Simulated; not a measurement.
Step 5 of the relaxation of F interstitial in rutile SnO2, charge −1: positions (Å) and forces (eV/Å). Calculation: PBE, PAW (plane waves to 420 eV). 2×2×2 shifted k-points, no spin polarisation. The relaxation began from host sites, with small random moves. Other starts of this defect can end lower.

```
73
Lattice="9.6548 0.0000 0.0000 0.0000 9.6548 0.0000 0.0000 0.0000 9.7153" Properties=species:S:1:pos:R:3:forces:R:3 pbc="T T T"
Sn     0.0597    -0.0391     0.0039   -0.0366   -0.0212    0.0059
Sn     2.3747     2.3926     1.6055   -0.1122    0.1922   -0.0106
O      1.0320     4.0785     1.8939    0.6319   -0.2157   -0.7947
O      1.8661     0.9539    -0.0004    0.1825    0.1306    0.0101
O      3.4498     3.2584     0.0054   -0.2722   -0.0045    0.0019
O      3.9284     0.9588     1.6472    0.1842   -0.0270    0.0859
Sn    -0.0099    -0.0002     3.2432   -0.0190   -0.0701   -0.0168
Sn     2.3960     2.4342     4.8636    0.0150    0.1122    0.0058
O      0.9117     3.9097     4.8634   -0.0395    0.0169   -0.0408
O      1.4871     1.4510     3.2460   -0.0082    0.0526   -0.0752
O      3.3788     3.3002     3.2424    0.0400   -0.0044    0.0374
O      3.8820     0.9391     4.8632    0.0266   -0.0308   -0.0175
Sn    -0.0081     0.0026     6.4814   -0.0508   -0.0824   -0.0383
Sn     2.3699     2.3954     8.1252   -0.0936    0.1279   -0.0210
O      1.0052     4.0533     7.8486    0.4701   -0.0289    0.4950
O      1.4840     1.4550     6.4797    0.0063    0.0349    0.0727
O      3.3683     3.3081     6.4873    0.0654   -0.0046   -0.0499
O      3.9273     0.9587     8.0749    0.1697    0.0025   -0.0757
Sn     0.0083     4.8111    -0.0019    0.3301    0.1214    0.0432
Sn     2.4073     7.2199     1.6343   -0.0291   -0.0055   -0.0190
O      0.8781     8.6355     1.6593   -0.0508    0.0025    0.0098
O      1.4878     6.2799     0.0017   -0.0065    0.0061    0.0070
O      3.3659     8.1251     0.0038    0.0183   -0.0307    0.0204
O      3.8816     5.7430     1.6260   -0.0071   -0.0164   -0.0231
Sn    -0.0315     4.8897     3.2756   -0.3167    0.2483    0.4321
Sn     2.4302     7.2859     4.8608    0.0195    0.0158    0.0349
O      0.9276     8.7472     4.8625    0.0030    0.0302    0.0056
O      1.4590     6.3907     3.2854   -0.0250    0.0072    0.0522
O      3.3692     8.1871     3.2320   -0.0247   -0.0318    0.0004
O      3.8882     5.7672     4.8606   -0.0119   -0.0270   -0.0032
Sn    -0.0287     4.8941     6.4368   -0.1919    0.1076   -0.1187
Sn     2.4097     7.2260     8.0906   -0.0438   -0.0486   -0.0156
O      0.8744     8.6346     8.0621   -0.0292   -0.0149   -0.0008
O      1.4640     6.3816     6.4410   -0.0021    0.0323   -0.0579
O      3.3684     8.1855     6.4917   -0.0157   -0.0108   -0.0217
O      3.8758     5.7389     8.0959    0.0289   -0.0223    0.0226
Sn     4.7938     0.0175     0.0025   -0.1335   -0.0022    0.0094
Sn     7.2446     2.4177     1.6231   -0.0308    0.0059   -0.0403
O      5.7744     3.9085     1.6339   -0.0174   -0.0228   -0.0184
O      6.3192     1.4729     0.0027    0.0341    0.0381   -0.0164
O      8.1067     3.4121     0.0045   -0.1956    0.0445   -0.0199
O      8.7726     0.9695     1.6038    0.0621    0.0184   -0.0350
Sn     4.8263     0.0181     3.2415   -0.0238    0.0493   -0.0785
Sn     7.2403     2.4247     4.8611    0.0033   -0.0059   -0.0296
O      5.7535     3.8975     4.8615    0.0355   -0.0296   -0.0114
O      6.3266     1.4678     3.2436    0.0409    0.0298    0.0030
O      8.1471     3.3666     3.2485    0.0592    0.0521   -0.0302
O      8.7143     0.9411     4.8600   -0.0016    0.0265    0.0197
Sn     4.8246     0.0218     6.4818   -0.0135   -0.0019    0.0675
Sn     7.2483     2.4189     8.0955   -0.0432    0.0186    0.0805
O      5.7785     3.9086     8.0870   -0.0495   -0.0053    0.0173
O      6.3257     1.4692     6.4767    0.0555    0.0343    0.0175
O      8.1480     3.3691     6.4694    0.0531    0.0459    0.0335
O      8.7712     0.9691     8.1187    0.0626    0.0257    0.0384
Sn     4.8251     4.8066     0.0026    0.1126    0.0925   -0.0124
Sn     7.2249     7.2498     1.6158   -0.0015    0.0074   -0.0634
O      5.7557     8.7301     1.6152    0.0112   -0.0100    0.0113
O      6.2762     6.3176     0.0009    0.0038    0.0170    0.0108
O      8.1601     8.2039     0.0018   -0.0258   -0.0267    0.0127
O      8.6972     5.7854     1.6070    0.0140   -0.0413    0.0493
Sn     4.8109     4.8157     3.2433   -0.0144   -0.0151    0.0170
Sn     7.1958     7.2711     4.8603   -0.0518   -0.0097    0.0020
O      5.7444     8.7392     4.8618   -0.0199    0.0163    0.0017
O      6.2826     6.3183     3.2421    0.0084    0.0043    0.0070
O      8.1384     8.1995     3.2462    0.0041    0.0063    0.0038
O      8.6728     5.8037     4.8576   -0.0060    0.0141   -0.0117
Sn     4.8124     4.8153     6.4775   -0.0491   -0.0078    0.0251
Sn     7.2258     7.2508     8.1031   -0.0122    0.0138    0.0589
O      5.7543     8.7297     8.1049    0.0186   -0.0087   -0.0073
O      6.2806     6.3205     6.4782    0.0105   -0.0031   -0.0105
O      8.1401     8.1990     6.4742    0.0082    0.0191   -0.0170
O      8.6960     5.7869     8.1080    0.0336   -0.0526   -0.0616
F      0.9459     2.9655     0.0199   -0.7470   -0.8806    0.0349
```

The cell's energy here lies 0.82 eV above the relaxed end, reached after 15 steps.
